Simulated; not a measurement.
Base system: MgO in the rock salt structure (space group Fm-3m, No. 225).

```yaml
crystal:
  lattice:
    - [0.00000, 2.12687, 2.12687]
    - [2.12687, 0.00000, 2.12687]
    - [2.12687, 2.12687, 0.00000]
  atoms:
    - { symbol: Mg, position: [0.00000, 0.00000, 0.00000] }
    - { symbol: O, position: [0.50000, 0.50000, 0.50000] }
```

Cartesian axes are those of the cell as printed.

The values are results of Kohn–Sham DFT with the PBE functional, run with PAW and 420 eV plane waves, scalar-relativistic without spin-orbit coupling, not measurements.

Modification: uniaxial strain ε_zz = +2.50 %, all other strain components held at zero; the atoms relax in the strained cell.

Q: Predict the stress tensor and what it implies for the stiffness.

A: Stress of the strained cell less that of the base (GPa, compression positive):
```
  -2.14    0.00    0.00
   0.00   -2.14    0.00
   0.00    0.00   -5.71
```

Then −Δσ_ii/ε with ε = 0.0250 gives secant stiffness values (nonlinear terms included at this strain): C33 ≈ 228 GPa, C13 ≈ 86 GPa and C23 ≈ 86 GPa.

As a check, the harmonic strain energy −½ V₀ Δσ:ε is 4.3 meV/atom; the computed energy rise is 4.5 meV/atom.

Stability against distortions was not tested.
